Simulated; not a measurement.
F on the C site (F_C) in 4H silicon carbide: one set of geometries, relaxed with PBE, evaluated (PAW, plane waves to 420 eV, 500 eV under r2SCAN) with PBE, r2SCAN.

Details: 96-site cell; 2×2×2 shifted k-points; start: the C(k) site; charged states image-corrected; corrections pass 1 eV, so highly charged states may be off by several tenths; flagged in the runs: a host whose relaxation on this sampling wasn't shown to rest, a strain field that reaches the edge of the cell.

```csv
quantity,PBE,r2SCAN
host gap (eV),2.23,2.59
ε(+3/+2) above the VBM (eV),0.51,0.74
ε(+2/+1) above the VBM (eV),0.60,0.68
largest moment on one atom at charge +2 (μB),0.04,0.05
"neutral formation energy against graphite, F2 molecule in a box (eV)",2.13,2.33
carrier at charge 0,electron in a host band,electron in a host band
carrier at charge −1,electron in a host band,not settled
```

PBE narrows the gap by about 0.4 eV against r2SCAN, the highest level run, and puts both levels closer to the valence-band maximum. Under r2SCAN the two levels swap order, so that charge +2 is stable at no Fermi level, but they lie closer together than the charge corrections can be trusted. The neutral cell holds its last electron in a host band, so its formation energy isn't that of an electron bound at the defect.

The program is an electronic-structure code.
